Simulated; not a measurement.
Results of PBEsol (PAW) for AlB2-type AlB2.

Numerical settings: plane-wave cutoff 520 eV, 24×24×20 k mesh (along the axes of the cell as run), Fermi–Dirac smearing of a width set by the program, scalar-relativistic PAW data made under PBE.

Computed at the level's own relaxed cell.

```
CELL_PARAMETERS angstrom
      2.99798     0.00000     0.00000
     -1.49899     2.59633     0.00000
      0.00000     0.00000     3.26357
ATOMIC_POSITIONS crystal
  Al 0.00000 0.00000 0.00000
  B  0.66667 0.33333 0.50000
  B  0.33333 0.66667 0.50000
```

Q: Give the elastic tensor (Voigt notation, GPa, ions relaxed, in the Cartesian axes of the cell as printed).

A: 
```
  567.3    99.7     7.2     0.0     0.0     0.0
   99.7   567.3     7.2     0.0     0.0     0.0
    7.2     7.2   396.5     0.0     0.0     0.0
    0.0     0.0     0.0    43.5     0.0     0.0
    0.0     0.0     0.0     0.0    43.5     0.0
    0.0     0.0     0.0     0.0     0.0   233.8
```

The computed numbers hold no vibrational or temperature effects.
